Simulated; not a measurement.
The starting structures come from a database of crystals and need not be the phases stable at ambient conditions.

The decay constant κ of evanescent states in the gap governs leakage through a thin film.

Input:

```
CELL_PARAMETERS angstrom
      4.18829    -0.18938    -0.00820
      0.26883     5.94204     0.14389
      0.00361    -0.10157     4.19134
ATOMIC_POSITIONS crystal
  Pb 0.75001 0.25004 0.24999
  Pb 0.24999 0.74996 0.75001
  S  0.25000 0.25019 0.75000
  S  0.75000 0.74981 0.25000
```

Space group of this cell: P4/nmm, a very slightly distorted rock-salt structure. The cell was relaxed by PBE-D3(BJ); by r2SCAN its mean pressure is 1.2 GPa.

Transport runs along the normal of the first two printed cell vectors, the (110) plane of the conventional cubic rock-salt cell.

The gap is the functional's own. No spin-orbit coupling. Mid-gap values are interpolated on the energy grid.

### Question
State the band gap and the smallest decay constant κ at mid-gap according to r2SCAN run with an electronic-structure code.

### Answer
Gap 0.62 eV on a 8×6×8 mesh; κ = 0.082 1/Å, at (0.000, 0.500) of the in-plane reciprocal vectors. At the zone centre, at the nearest computed energy, the slowest state has κ = 0.16 1/Å.
